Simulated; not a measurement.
The parent structure is Ti in the hcp (Mg type) structure (space group P6_3/mmc, No. 194; a = 2.9367 Å, c = 4.6410 Å; relaxed with 0.1 eV smearing). Axes: x lies along a and z along c of the hexagonal cell.

Calculations: r2SCAN, PAW, 500 eV (scalar-relativistic without spin-orbit coupling), earlier PAW set.

Base values:

```
Quantity                         Value
-----------------------------  -------
Shortest interatomic distance  2.874 Å
Pressure                       0.0 GPa
```

One thing is altered: the cell is compressed by 1.03 % along z with no lateral relaxation, atoms relaxed at fixed cell.

Task: Estimate the effect on the shortest interatomic distance.

Result: The shortest interatomic distance falls by 0.019 Å to 2.855 Å.

Task: How does this affect the energy relative to the base?

Result: The energy grows by 1.1 meV/atom.

Task: What does the calculation give for the pressure after the change?

Result: The pressure (mean of the normal stresses, compression positive) goes from zero to 1.2 GPa.

The cells carry an imposed strain or load. Whether these cells are dynamically stable was not tested. The final runs are not spin-polarised.
